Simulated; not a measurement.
Base system: HgSe in the zinc blende structure (space group F-43m, No. 216; a = 6.2600 Å). Axes: x, y, z lie along the cube axes.

Computed with PBE (PAW; 420 eV plane waves; no spin-orbit coupling).

Base values:

- Volume per atom = 30.66 Å³
- Pressure = 0.0 GPa

Perturbation: compressive biaxial strain of 0.24 % in the plane normal to [111], as in epitaxy on a mismatched substrate; the out-of-plane cell vector and the atoms relax.

**Question.** Estimate the effect on the energy relative to the base, volume per atom and pressure.

**Answer.** The energy is nearly the same; the volume per atom shrinks by 0.09 Å³, from 30.66 Å³ to 30.57 Å³; the pressure (mean of the normal stresses, compression positive) hardly moves (0.0 GPa against 0.1 GPa).

Whether these cells are dynamically stable was not tested. All final runs are without spin polarisation.
